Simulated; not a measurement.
A stack in vacuum: TiSe2 (1×1) on TaSe2 (1×1), started at antiparallel, no shift (TaSe2 trigonal-prismatic (1H); TiSe2 octahedral (1T); facing atoms over hollows or bridges; layers strained to one cell).

Computed with PBE+D3(BJ) (plane waves to 420 eV, PAW). Scalar-relativistic, without spin–orbit coupling; the runs are not spin-polarised. Its k-point mesh 15×15×1, Fermi–Dirac width 0.05 eV. A dipole correction is on.

Q: Predict its spacing and binding.

A: 
```
Quantity                                                                  Value
-------------------------------------------------------------  ----------------
gap between facing atomic planes                                         2.93 Å
step of the vacuum level across the stack (top less bottom)            -0.10 eV
in-plane strain of TiSe2 against the same sheet relaxed alone            -1.3 %
interaction energy of the frozen layers                            -34.4 meV/Å²
interaction energy without the D3 term at this geometry             +3.7 meV/Å²
work functions of the lower and upper faces                    5.40 and 5.30 eV
```
